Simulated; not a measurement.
We consider AlB2-type TiB₂, described by r²SCAN (plane waves, PAW).

Run with plane-wave cutoff 600 eV, 24×24×20 k mesh (along the axes of the cell as run), Fermi–Dirac smearing of 0.057 eV width (chosen automatically), no spin polarisation, scalar-relativistic PAW data made under PBE.

Computed at the level's own relaxed cell.

Hill averages of the elastic tensor: K = 260.1 GPa, G = 268.3 GPa. Volume 8.512 Å³/atom, mean atomic mass 23.163 u.

**Question.** Work out the density, the sound velocities of a polycrystal and the elastic Debye temperature, and Pugh's ratio at this level.

**Answer.** ρ = 1.66054 × 23.163/8.512 = 4.519 g/cm³. v_l = √[(K + 4G/3)/ρ] = 11.693 km/s and v_t = √(G/ρ) = 7.705 km/s. The mean follows from 3/v_m³ = 1/v_l³ + 2/v_t³: v_m = 8.436 km/s. Θ_D = (ħ/k_B) v_m (6π²/V)^(1/3) = 76.38 K Å s/km × 8.436 × 1.9090 Å⁻¹ = 1230 K, counting all atoms of the cell. K/G = 0.97, to be set beside Pugh's rough bound of 1.75 between brittle and ductile metals.

The program is a first-principles code.
